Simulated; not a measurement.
Take InAgTe₂ in the chalcopyrite structure (space group I-42d, No. 122; a = 6.569 Å, c = 12.999 Å) as the base. Axes: x, y, z lie along a, b, c of the conventional cell.

The values are results of an electronic-structure code, PBE, PAW, cutoff 420 eV, no SOC, not measurements.

For the base:

The shortest interatomic distance comes out as 5.316 bohr and the pressure is 0.0 GPa.

Now apply this change: tensor shear ε_xz = +1.20 % (engineering shear γ = 0.0240); the atoms relax in the strained cell.

Estimate the effect on the shortest interatomic distance.

The shortest interatomic distance falls by 0.005 bohr, from 5.316 bohr to 5.311 bohr.

What happens to the energy relative to the base?

The energy grows by 1.2 meV/atom.

Predict the new largest internal atomic displacement.

The largest internal atomic displacement is 0.025 Å.

Predict the new pressure.

The pressure (mean of the normal stresses, compression positive) is still 0.0 GPa.

No phonon test of stability was made. The final runs are not spin-polarised.
